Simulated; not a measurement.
A periodic model of amorphous Al43N47H2 on silicon (111): Atoms 1 to 64 are the crystal's; the lateral cell is the crystal's, and c was relaxed. No test for moments was run.

```yaml
crystal:
  lattice:
    - [7.73575, 0.00000, 0.00000]
    - [0.00000, 13.39871, 0.00000]
    - [0.00000, 0.00000, 22.98645]
  atoms:
    - { symbol: Si, position: [0.22032, 0.08308, 0.98860] }
    - { symbol: Si, position: [0.98589, 0.33077, 0.01288] }
    - { symbol: Si, position: [0.30733, 0.58291, 0.00759] }
    - { symbol: Si, position: [0.01989, 0.79201, 0.99413] }
    - { symbol: Si, position: [0.77912, 0.08059, 0.99845] }
    - { symbol: Si, position: [0.49204, 0.32583, 0.01191] }
    - { symbol: Si, position: [0.77296, 0.55526, 0.00686] }
    - { symbol: Si, position: [0.61159, 0.85200, 0.98722] }
    - { symbol: Si, position: [0.00792, 0.97849, 0.03009] }
    - { symbol: Si, position: [0.23488, 0.23972, 0.03698] }
    - { symbol: Si, position: [0.03568, 0.49763, 0.04482] }
    - { symbol: Si, position: [0.27376, 0.75267, 0.04126] }
    - { symbol: Si, position: [0.42092, 0.98191, 0.03392] }
    - { symbol: Si, position: [0.73877, 0.23972, 0.04568] }
    - { symbol: Si, position: [0.52172, 0.48550, 0.05256] }
    - { symbol: Si, position: [0.76663, 0.72750, 0.03441] }
    - { symbol: Si, position: [0.98537, 0.99109, 0.13554] }
    - { symbol: Si, position: [0.23973, 0.24267, 0.14086] }
    - { symbol: Si, position: [0.00654, 0.49540, 0.14708] }
    - { symbol: Si, position: [0.25105, 0.74735, 0.14294] }
    - { symbol: Si, position: [0.47211, 0.99860, 0.13729] }
    - { symbol: Si, position: [0.74166, 0.24499, 0.14697] }
    - { symbol: Si, position: [0.50455, 0.49490, 0.15322] }
    - { symbol: Si, position: [0.74844, 0.74184, 0.13787] }
    - { symbol: Si, position: [0.99144, 0.15847, 0.17551] }
    - { symbol: Si, position: [0.25119, 0.40640, 0.18092] }
    - { symbol: Si, position: [0.00124, 0.66382, 0.17428] }
    - { symbol: Si, position: [0.23196, 0.91367, 0.17647] }
    - { symbol: Si, position: [0.48893, 0.16223, 0.17764] }
    - { symbol: Si, position: [0.75591, 0.41118, 0.18406] }
    - { symbol: Si, position: [0.50026, 0.66500, 0.17876] }
    - { symbol: Si, position: [0.72768, 0.91198, 0.16762] }
    - { symbol: Si, position: [0.99013, 0.16583, 0.27920] }
    - { symbol: Si, position: [0.25131, 0.40774, 0.28442] }
    - { symbol: Si, position: [0.00561, 0.66553, 0.27520] }
    - { symbol: Si, position: [0.23149, 0.91821, 0.27859] }
    - { symbol: Si, position: [0.49297, 0.16618, 0.28119] }
    - { symbol: Si, position: [0.75371, 0.41673, 0.28785] }
    - { symbol: Si, position: [0.50098, 0.66715, 0.28129] }
    - { symbol: Si, position: [0.72742, 0.91408, 0.27226] }
    - { symbol: Si, position: [0.23895, 0.08476, 0.31240] }
    - { symbol: Si, position: [0.99863, 0.32978, 0.32203] }
    - { symbol: Si, position: [0.25119, 0.57789, 0.31057] }
    - { symbol: Si, position: [0.97822, 0.83204, 0.30581] }
    - { symbol: Si, position: [0.74271, 0.07789, 0.31131] }
    - { symbol: Si, position: [0.50492, 0.32981, 0.32296] }
    - { symbol: Si, position: [0.76003, 0.58973, 0.31341] }
    - { symbol: Si, position: [0.47923, 0.83489, 0.31334] }
    - { symbol: Si, position: [0.23696, 0.10109, 0.41358] }
    - { symbol: Si, position: [0.00572, 0.33762, 0.42816] }
    - { symbol: Si, position: [0.25242, 0.57912, 0.41230] }
    - { symbol: Si, position: [0.97156, 0.83208, 0.40702] }
    - { symbol: Si, position: [0.74799, 0.07570, 0.41495] }
    - { symbol: Si, position: [0.51633, 0.33485, 0.42927] }
    - { symbol: Si, position: [0.75852, 0.60431, 0.41557] }
    - { symbol: Si, position: [0.45469, 0.84184, 0.41678] }
    - { symbol: Si, position: [0.01185, 0.99231, 0.44376] }
    - { symbol: Si, position: [0.26086, 0.25916, 0.46714] }
    - { symbol: Si, position: [0.00046, 0.51277, 0.45529] }
    - { symbol: Si, position: [0.20628, 0.74360, 0.44503] }
    - { symbol: Si, position: [0.47632, 0.01243, 0.44744] }
    - { symbol: Si, position: [0.76892, 0.23636, 0.45755] }
    - { symbol: Si, position: [0.52091, 0.51214, 0.44599] }
    - { symbol: Si, position: [0.71204, 0.77684, 0.45316] }
    - { symbol: Al, position: [0.52612, 0.17385, 0.53306] }
    - { symbol: Al, position: [0.22478, 0.47746, 0.83535] }
    - { symbol: Al, position: [0.55404, 0.65932, 0.67839] }
    - { symbol: Al, position: [0.95047, 0.82020, 0.85836] }
    - { symbol: Al, position: [0.53495, 0.48778, 0.91186] }
    - { symbol: Al, position: [0.56314, 0.92702, 0.57083] }
    - { symbol: Al, position: [0.52708, 0.01853, 0.77080] }
    - { symbol: Al, position: [0.82730, 0.03040, 0.67662] }
    - { symbol: Al, position: [0.14441, 0.67369, 0.54230] }
    - { symbol: Al, position: [0.36969, 0.22244, 0.75928] }
    - { symbol: Al, position: [0.27670, 0.78789, 0.76728] }
    - { symbol: Al, position: [0.88281, 0.72086, 0.75764] }
    - { symbol: Al, position: [0.46619, 0.44479, 0.75854] }
    - { symbol: Al, position: [0.15030, 0.43356, 0.57149] }
    - { symbol: Al, position: [0.76487, 0.51333, 0.55938] }
    - { symbol: Al, position: [0.57236, 0.67179, 0.55288] }
    - { symbol: Al, position: [0.90758, 0.07713, 0.56031] }
    - { symbol: Al, position: [0.37529, 0.32537, 0.87694] }
    - { symbol: Al, position: [0.99594, 0.52076, 0.76420] }
    - { symbol: Al, position: [0.71741, 0.97836, 0.89472] }
    - { symbol: Al, position: [0.04102, 0.25653, 0.81518] }
    - { symbol: Al, position: [0.22874, 0.66740, 0.88526] }
    - { symbol: Al, position: [0.23787, 0.00678, 0.56338] }
    - { symbol: Al, position: [0.28829, 0.99112, 0.69043] }
    - { symbol: Al, position: [0.47970, 0.38267, 0.63437] }
    - { symbol: Al, position: [0.57374, 0.76148, 0.86025] }
    - { symbol: Al, position: [0.11857, 0.37679, 0.69279] }
    - { symbol: Al, position: [0.88515, 0.62992, 0.88557] }
    - { symbol: Al, position: [0.75986, 0.49837, 0.67452] }
    - { symbol: Al, position: [0.06073, 0.16243, 0.68093] }
    - { symbol: Al, position: [0.24800, 0.57446, 0.69205] }
    - { symbol: Al, position: [0.55174, 0.19244, 0.66832] }
    - { symbol: Al, position: [0.60545, 0.86525, 0.71541] }
    - { symbol: Al, position: [0.64968, 0.17542, 0.85723] }
    - { symbol: Al, position: [0.02318, 0.07298, 0.89900] }
    - { symbol: Al, position: [0.90052, 0.86717, 0.56192] }
    - { symbol: Al, position: [0.82768, 0.28343, 0.60169] }
    - { symbol: Al, position: [0.94551, 0.40165, 0.91745] }
    - { symbol: Al, position: [0.26679, 0.78255, 0.62812] }
    - { symbol: Al, position: [0.88624, 0.69675, 0.64608] }
    - { symbol: Al, position: [0.76288, 0.29688, 0.74021] }
    - { symbol: Al, position: [0.21610, 0.23650, 0.57522] }
    - { symbol: Al, position: [0.96261, 0.95310, 0.77316] }
    - { symbol: N, position: [0.77519, 0.97646, 0.60352] }
    - { symbol: N, position: [0.77972, 0.52382, 0.92735] }
    - { symbol: N, position: [0.45843, 0.44894, 0.83843] }
    - { symbol: N, position: [0.88887, 0.41419, 0.72425] }
    - { symbol: N, position: [0.03279, 0.76846, 0.59886] }
    - { symbol: N, position: [0.11892, 0.11456, 0.60099] }
    - { symbol: N, position: [0.34876, 0.91871, 0.61885] }
    - { symbol: N, position: [0.56164, 0.53688, 0.71179] }
    - { symbol: N, position: [0.55707, 0.03850, 0.84773] }
    - { symbol: N, position: [0.01140, 0.53507, 0.53550] }
    - { symbol: N, position: [0.45100, 0.24328, 0.60143] }
    - { symbol: N, position: [0.42758, 0.21872, 0.83496] }
    - { symbol: N, position: [0.03353, 0.73816, 0.92027] }
    - { symbol: N, position: [0.05586, 0.31946, 0.61321] }
    - { symbol: N, position: [0.52274, 0.31667, 0.71628] }
    - { symbol: N, position: [0.42940, 0.10489, 0.71441] }
    - { symbol: N, position: [0.05770, 0.02722, 0.70950] }
    - { symbol: N, position: [0.45845, 0.03214, 0.52636] }
    - { symbol: N, position: [0.35657, 0.69160, 0.57774] }
    - { symbol: N, position: [0.27411, 0.46267, 0.63876] }
    - { symbol: N, position: [0.58602, 0.55091, 0.51387] }
    - { symbol: N, position: [0.12191, 0.35963, 0.86562] }
    - { symbol: N, position: [0.36201, 0.73775, 0.83563] }
    - { symbol: N, position: [0.62479, 0.98376, 0.99988] }
    - { symbol: N, position: [0.77743, 0.19383, 0.53595] }
    - { symbol: N, position: [0.98228, 0.61715, 0.70630] }
    - { symbol: N, position: [0.80014, 0.18548, 0.66999] }
    - { symbol: N, position: [0.65693, 0.84757, 0.91432] }
    - { symbol: N, position: [0.35439, 0.57976, 0.93267] }
    - { symbol: N, position: [0.73579, 0.96987, 0.74103] }
    - { symbol: N, position: [0.77830, 0.71513, 0.83125] }
    - { symbol: N, position: [0.94043, 0.96078, 0.85685] }
    - { symbol: N, position: [0.68719, 0.80817, 0.53248] }
    - { symbol: N, position: [0.05877, 0.57585, 0.84022] }
    - { symbol: N, position: [0.72238, 0.75636, 0.69800] }
    - { symbol: N, position: [0.80806, 0.23889, 0.81026] }
    - { symbol: N, position: [0.39698, 0.90585, 0.74542] }
    - { symbol: N, position: [0.32828, 0.71071, 0.69756] }
    - { symbol: N, position: [0.40409, 0.85231, 0.01700] }
    - { symbol: N, position: [0.50526, 0.35735, 0.94007] }
    - { symbol: N, position: [0.03115, 0.97042, 0.52140] }
    - { symbol: N, position: [0.71129, 0.40626, 0.60998] }
    - { symbol: N, position: [0.04093, 0.81924, 0.77793] }
    - { symbol: N, position: [0.14256, 0.25347, 0.73695] }
    - { symbol: N, position: [0.71974, 0.61674, 0.61439] }
    - { symbol: N, position: [0.79658, 0.11103, 0.92338] }
    - { symbol: N, position: [0.22228, 0.47299, 0.75132] }
    - { symbol: H, position: [0.10934, 0.14667, 0.84740] }
    - { symbol: H, position: [0.44008, 0.05002, 0.86768] }
```

These are PBE, scalar-relativistic without spin-orbit coupling (plane waves to 420 eV, PAW) values and carry that method's errors.

The film was packed at random, melted and quenched on the CHGNet potential while the crystal's atoms were held, annealed with the faces free, and all was then relaxed with DFT. N atoms were pushed apart under 1.9 Å during the dynamics, to hinder bonds among them. The hot cell started wider than the set density and was brought back towards it in steps. It is the lowest in DFT energy of 4 quenches. It is a model cell: composition and starting density were chosen by hand. No dispersion term was used.

Neighbours within Si-Si 2.60 Å, Si-Al 2.55 Å, Si-N 2.04 Å, Si-H 1.70 Å, Al-Al 2.66 Å, Al-N 2.32 Å, Al-H 1.82 Å, N-N 1.70 Å, N-H 1.22 Å, H-H 0.90 Å count as bonded. Two cations that share two anions don't count as bonded, nor two that share one unless they lie closer than Si-Si 2.38 Å, Si-Al 2.48 Å, Al-Al 2.59 Å.

**Question.** Which bonds join crystal and film, and how many per nm² of interface (two interfaces a cell)?

**Answer.** Si-N: 18 (8.7 per nm²), Si-Al: 3 (1.4 per nm²).

**Question.** Give the coordination and bond lengths of the film's atoms.

**Answer.** 
```yaml
Mean coordination of Al by anions: 3.77 (2 with 2, 7 with 3, 33 with 4, 1 with 5); 3 close contacts or bonds to cations besides
Mean coordination of N: 3.85 (11 with 3, 32 with 4, 4 with 5)
Mean coordination of H: 1.50 (1 with 1, 1 with 2)
Mean Al-N bond: 1.924 Å (spread 0.082 Å, 162 counted)
Mean Al-H bond: 1.706 Å (spread 0.025 Å, 2 counted)
Bond angle at Al: mean 109.1°, spread 14.9°
Bond angle at N: mean 109.7°, spread 18.8°
```
